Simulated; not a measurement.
Start from SnSe2 in the CdI2 type structure (space group P-3m1, No. 164; a = 3.8403 Å, c = 6.0057 Å; layered, stacked along the Cartesian z axis). Axes: x lies along a and z along c of the hexagonal cell.

Perturbation: strain tensor (xx, yy, zz, yz, xz, xy) = (+1.19, −3.26, +1.88, +1.53, +1.78, −0.39) %; the atoms relax in the strained cell.

Levels (PAW): PBE-D3(BJ) (420 eV, without spin-orbit coupling); r2SCAN (500 eV, scalar-relativistic without spin-orbit coupling); HSE06 (420 eV, without spin-orbit coupling).

One geometry, relaxed with PBE-D3(BJ), under each level:

```tsv
level	band gap	lowest conduction level above the VBM at special points	electron mass
PBE-D3(BJ)	0.26 eV	R₂ 0.43 eV; U₂ 0.54 eV; V₂ 0.62 eV; T₂ 0.81 eV	0.18 mₑ along x, 0.66 mₑ along y, 0.30 mₑ along z (off the special points)
r2SCAN	…	…	…
HSE06	0.87 eV	R₂ 1.02 eV; U₂ 1.14 eV; V₂ 1.25 eV; Γ 1.60 eV	–
```

Question: Give the withheld r2SCAN results.

Answer: 
- r2SCAN, band gap: 0.53 eV
- r2SCAN, lowest conduction level above the VBM at special points: R₂ 0.67 eV; U₂ 0.80 eV; V₂ 0.89 eV; T₂ 1.03 eV
- r2SCAN, electron mass: 0.19 mₑ along x, 0.65 mₑ along y, 0.35 mₑ along z (off the special points)

Single points use the geometry relaxed with PBE-D3(BJ). HSE06 gaps are upper bounds (no full band path). Of the special points, HSE06 levels were computed only at Γ, R₂, U₂ and V₂, so T₂ is missing from its row and may lie below Γ. Masses are band curvatures over ±0.01 Å⁻¹ around the edge. No phonon test of stability was made. A zero or small gap of SnSe2 under strain tensor (xx, yy, zz, yz, xz, xy) = (+1.19, −3.26, +1.88, +1.53, +1.78, −0.39) % can be the functional's error rather than a property of the material. Labels are those of the standard path for the cell's own space group.
